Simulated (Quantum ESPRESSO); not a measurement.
# Input and output of a self-consistent single point for YMg6Al (Amm2, 8 atoms in the cell) (Quantum ESPRESSO)

Method: PBEsol, GBRV 1.5 ultrasoft (PBESOL) pseudopotentials (plane waves; Quantum ESPRESSO 7.5).

This input was run:

```fortran
&CONTROL
   calculation = 'scf'
   prefix = 'ymg6al'
   outdir = './work'
   pseudo_dir = './'
   tprnfor = .true.
   tstress = .true.
/
&SYSTEM
   ibrav = 0
   nat = 8
   ntyp = 3
   ecutwfc = 40
   ecutrho = 320
   occupations = 'smearing'
   smearing = 'gauss'
   degauss = 0.0073499
/
&ELECTRONS
   conv_thr = 1.0d-10
   mixing_beta = 0.7
/
ATOMIC_SPECIES
Y     88.9058  y_pbesol_v1.4.uspp.F.UPF
Mg    24.3050  mg_pbesol_v1.4.uspp.F.UPF
Al    26.9815  al_pbesol_v1.uspp.F.UPF
ATOMIC_POSITIONS {crystal}
Y     0.0000000000    0.6740100000    0.6740100000
Mg    0.5000000000    0.3229200000    0.8382800000
Mg    0.5000000000    0.8382800000    0.3229200000
Mg    0.5000000000    0.3325500000    0.3325500000
Mg    0.0000000000    0.1615900000    0.6752300000
Mg    0.0000000000    0.6752300000    0.1615900000
Mg    0.0000000000    0.1645000000    0.1645000000
Al    0.5000000000    0.8309100000    0.8309100000
K_POINTS {automatic}
4 3 3  0 0 0
CELL_PARAMETERS {angstrom}
   5.0179400000     0.0000000000     0.0000000000
   0.0000000000     3.2918400000     5.6612950000
   0.0000000000    -3.2918400000     5.6612950000
```

Output (repeated stretches shortened):

```
     Message from routine setup:
     using ibrav=0 with symmetry is DISCOURAGED, use correct ibrav instead
     G-vector sticks info
     --------------------
     sticks:   dense  smooth     PW     G-vecs:    dense   smooth      PW
     Sum        2995    1495    431               122111    43165    6703

     bravais-lattice index     =            0
     lattice parameter (alat)  =       9.4825  a.u.
     unit-cell volume          =    1262.1372 (a.u.)^3
     number of atoms/cell      =            8
     number of atomic types    =            3
     number of electrons       =        74.00
     number of Kohn-Sham states=           44
     kinetic-energy cutoff     =      40.0000  Ry
     charge density cutoff     =     320.0000  Ry
     scf convergence threshold =      1.0E-10
     mixing beta               =       0.7000
     number of iterations used =            8  plain     mixing
     Exchange-correlation= SLA  PW   PSX  PSC
                           (   1   4  10   8   0   0   0)

     crystal axes: (cart. coord. in units of alat)
               a(1) = (   1.000000   0.000000   0.000000 )
               a(2) = (   0.000000   0.656014   1.128211 )
               a(3) = (   0.000000  -0.656014   1.128211 )

     reciprocal axes: (cart. coord. in units 2 pi/alat)
               b(1) = (  1.000000  0.000000 -0.000000 )
               b(2) = ( -0.000000  0.762179  0.443180 )
               b(3) = (  0.000000 -0.762179  0.443180 )

     ./y_pbesol_v1.4.uspp.F.UPF
     Pseudo is Ultrasoft + core correction, Zval = 11.0
     Using radial grid of  885 points,  6 beta functions with:
     Q(r) pseudized with  8 coefficients,  rinner =    1.200   1.200   1.200
                                                       1.200   1.200

     ./mg_pbesol_v1.4.uspp.F.UPF
     Pseudo is Ultrasoft, Zval = 10.0
     Using radial grid of  821 points,  7 beta functions with:
     Q(r) pseudized with  8 coefficients,  rinner =    1.200   1.200   1.200
                                                       1.200   1.200

     ./al_pbesol_v1.uspp.F.UPF
     Pseudo is Ultrasoft + core correction, Zval =  3.0
     Using radial grid of  893 points,  3 beta functions with:
     Q(r) pseudized with  8 coefficients,  rinner =    0.900   0.900   0.900
                                                       0.900   0.900

     atomic species   valence    mass     pseudopotential
     Y                11.00    88.90580     Y ( 1.00)
     Mg               10.00    24.30500     Mg( 1.00)
     Al                3.00    26.98150     Al( 1.00)

      4 Sym. Ops. (no inversion) found

   Cartesian axes

     site n.     atom                  positions (alat units)
         1        Y      tau(   1) = (   0.0000000   0.0000000   1.5208510  )
         2        Mg     tau(   2) = (   0.5000000  -0.3380835   1.3100786  )
         3        Mg     tau(   3) = (   0.5000000   0.3380835   1.3100786  )
         4        Mg     tau(   4) = (   0.5000000   0.0000000   0.7503731  )
         5        Mg     tau(   5) = (   0.0000000  -0.3369551   0.9441095  )
         6        Mg     tau(   6) = (   0.0000000   0.3369551   0.9441095  )
         7        Mg     tau(   7) = (   0.0000000   0.0000000   0.3711814  )
         8        Al     tau(   8) = (   0.5000000   0.0000000   1.8748836  )

     number of k points=    12  Gaussian smearing, width (Ry)=  0.0073
                       cart. coord. in units 2pi/alat
        k(    1) = (   0.0000000   0.0000000   0.0000000), wk =   0.0555556
        k(    2) = (   0.0000000  -0.2540595   0.1477265), wk =   0.2222222
        k(    3) = (   0.0000000   0.0000000   0.2954530), wk =   0.1111111
   [... 9 lines left out ...]

     Dense  grid:   122111 G-vectors     FFT dimensions: (  54,  72,  72)

     Smooth grid:    43165 G-vectors     FFT dimensions: (  40,  50,  50)

     Initial potential from superposition of free atoms

     starting charge      72.1922, renormalised to      74.0000

     Self-consistent Calculation

     iteration #  1     ecut=    40.00 Ry     beta= 0.70
     Davidson diagonalization with overlap
     ethr =  1.00E-02,  avg # of iterations =  6.1

     total energy              =    -849.72931232 Ry
     estimated scf accuracy    <       0.87345890 Ry

     iteration #  2     ecut=    40.00 Ry     beta= 0.70
     Davidson diagonalization with overlap
     ethr =  1.18E-03,  avg # of iterations =  3.5

     total energy              =    -849.87491708 Ry
     estimated scf accuracy    <       0.53787085 Ry

     iteration #  3     ecut=    40.00 Ry     beta= 0.70
     Davidson diagonalization with overlap
     ethr =  7.27E-04,  avg # of iterations =  2.5

     total energy              =    -850.00826865 Ry
     estimated scf accuracy    <       0.11888860 Ry

   [... 8 blocks of this kind left out ...]

     iteration # 12     ecut=    40.00 Ry     beta= 0.70
     Davidson diagonalization with overlap
     ethr =  4.83E-12,  avg # of iterations =  3.8

     total energy              =    -850.03017511 Ry
     estimated scf accuracy    <          1.4E-09 Ry

     iteration # 13     ecut=    40.00 Ry     beta= 0.70
     Davidson diagonalization with overlap
     ethr =  1.86E-12,  avg # of iterations =  3.0

     End of self-consistent calculation

          k = 0.0000 0.0000 0.0000 (  5407 PWs)   bands (ev):

   -69.7413 -69.3211 -69.3204 -69.2863 -69.2856 -69.1600 -36.7001 -36.6993
   -36.6975 -36.3785 -36.2901 -36.2837 -36.2835 -36.2834 -36.2820 -36.2795
   -36.2657 -36.2561 -36.2463 -36.2454 -36.2380 -36.2340 -36.1335 -36.1253
   -36.1118 -16.4508 -16.4493 -16.4157  -0.8689   2.7664   3.3654   3.5443
     3.8718   4.2579   4.3367   4.8743   5.5458   6.3968   6.8575   7.9614
     7.9697   8.8495   8.9170   8.9237

          k = 0.0000-0.2541 0.1477 (  5409 PWs)   bands (ev):

   -69.7413 -69.3210 -69.3205 -69.2861 -69.2857 -69.1600 -36.7001 -36.6993
   -36.6975 -36.3798 -36.2887 -36.2841 -36.2834 -36.2833 -36.2822 -36.2809
   -36.2634 -36.2579 -36.2462 -36.2455 -36.2367 -36.2344 -36.1337 -36.1253
   -36.1114 -16.4508 -16.4501 -16.4162  -0.3843   1.2371   2.6745   2.9632
     4.8556   5.0482   5.2854   6.0602   6.0764   6.5403   6.6627   7.1922
     7.5484   8.2721   8.3064   8.9780

   [... 10 blocks of this kind left out ...]

     the Fermi energy is     6.1636 ev

!    total energy              =    -850.03017511 Ry
     estimated scf accuracy    <          3.2E-11 Ry
     smearing contrib. (-TS)   =      -0.00188369 Ry
     internal energy E=F+TS    =    -850.02829141 Ry

     The total energy is F=E-TS. E is the sum of the following terms:
     one-electron contribution =    -666.71721597 Ry
     hartree contribution      =     324.11805439 Ry
     xc contribution           =    -130.94328687 Ry
     ewald contribution        =    -376.48584297 Ry

     convergence has been achieved in  13 iterations

     Forces acting on atoms (cartesian axes, Ry/au):

     atom    1 type  1   force =     0.00000000    0.00000000   -0.00009431
     atom    2 type  2   force =     0.00000000   -0.00046222   -0.00173491
     atom    3 type  2   force =     0.00000000    0.00046222   -0.00173491
     atom    4 type  2   force =     0.00000000    0.00000000   -0.00012202
     atom    5 type  2   force =     0.00000000   -0.00090297   -0.00011079
     atom    6 type  2   force =     0.00000000    0.00090297   -0.00011079
     atom    7 type  2   force =     0.00000000    0.00000000    0.00239603
     atom    8 type  3   force =     0.00000000    0.00000000    0.00151170

     Total force =     0.004019     Total SCF correction =     0.000026

          total   stress  (Ry/bohr**3)                   (kbar)     P=       -8.96
  -0.00007775   0.00000000   0.00000000          -11.44        0.00        0.00
   0.00000000  -0.00004302  -0.00000000            0.00       -6.33       -0.00
   0.00000000   0.00000000  -0.00006201            0.00        0.00       -9.12

   JOB DONE.
```

The run converged in 13 iterations.

The starting cell comes from a database of computed structures (which also holds hypothetical and non-ambient phases and stackings), without a prior relaxation at this level.

Cost on one core of a shared machine: roughly 60 s.
